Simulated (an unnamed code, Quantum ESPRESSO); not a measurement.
An unnamed-code input for a self-consistent single point of La2O3 (P1, 5 atoms in the cell) (DFT, PBE, plane waves, default PAW files):

Unnamed-code input:
```yaml
crystal:
  lattice:
    - [3.93078000, 0.00000000, 0.00000000]
    - [-1.96539000, 3.40415500, 0.00000000]
    - [0.00000000, 0.00000000, 6.11195000]
  atoms:
    - { symbol: La, position: [0.66591000, 0.33554800, 0.75712800] }
    - { symbol: La, position: [0.32441200, 0.65621800, 0.24645000] }
    - { symbol: O, position: [0.67295100, 0.33600200, 0.35145100] }
    - { symbol: O, position: [0.33634200, 0.67315200, 0.64660300] }
    - { symbol: O, position: [0.00038500, -0.00092000, -0.00163200] }
kpoints:
  mp_grid: { grid: [6, 6, 4] }
hamiltonian:
  xc: pbe
  pseudopotentials: { kind: paw }
scf:
  occupations: { method: fermi_dirac, width: 0.02 eV }
output:
  forces: true
  eigenvalues: true
  stress: true
```

Problem. Translate this input to Quantum ESPRESSO.

Solution. This is the input that was run; spellings and numerical settings could be chosen otherwise.

```fortran
&control
    calculation = 'scf'
    prefix = 'pwscf'
    outdir = './work'
    pseudo_dir = './'
    verbosity = 'high'
    tprnfor = .true.
    tstress = .true.
/
&system
    ibrav = 0
    nat = 5
    ntyp = 2
    ecutwfc = 40
    ecutrho = 200
    occupations = 'smearing'
    smearing = 'fd'
    degauss = 0.00147
/
&electrons
    conv_thr = 1.0e-11
/
ATOMIC_SPECIES
La   138.9055  la_pbe_v1.uspp.F.UPF
O     15.9990  o_pbe_v1.2.uspp.F.UPF
CELL_PARAMETERS angstrom
   3.930780000     0.000000000     0.000000000
  -1.965390000     3.404155000     0.000000000
   0.000000000     0.000000000     6.111950000
ATOMIC_POSITIONS alat
La    0.498136000    0.290593063    1.177254509
La   -0.003697000    0.568301402    0.383203862
O     0.504950000    0.290986239    0.546469388
O    -0.000234000    0.582966675    1.005399744
O     0.000845000   -0.000796743   -0.002537589
K_POINTS automatic
6 6 4  0 0 0
```

Basis, cutoffs, solver keys and any potentials are the target program's own. This input uses DFT, PBE, plane waves, GBRV 1.5 ultrasoft (PBE) pseudopotentials.

The starting cell comes from a database of computed structures (which also holds hypothetical and non-ambient phases and stackings), without a prior relaxation at this level. Its atoms were displaced at random from the sites of space group no. 164.
